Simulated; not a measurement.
**WC: response to strain**

Consider WC (space group P-6m2, No. 187; a = 2.9127 Å, c = 2.8354 Å; relaxed with 0.1 eV smearing).

Strains are applied to the cell and any free atomic positions relax.

Computed with r2SCAN, PAW, 500 eV (without spin-orbit coupling).

Candidates:
(a) isotropic strain −0.50 %
(b) isotropic strain −2.00 %
(c) isotropic strain −1.50 %
(d) isotropic strain −3.00 %

Notes on the quantities. energy relative to the base: free energy F.

**Question.** Estimate the energy of each relative to the base, in meV/atom, and list them from the highest down.

**Answer.** (d) isotropic strain −3.00 % (+117 meV/atom), (b) isotropic strain −2.00 % (+51 meV/atom), (c) isotropic strain −1.50 % (+28 meV/atom), (a) isotropic strain −0.50 % (+3.0 meV/atom)

No phonon test of stability was made. The final runs are not spin-polarised.
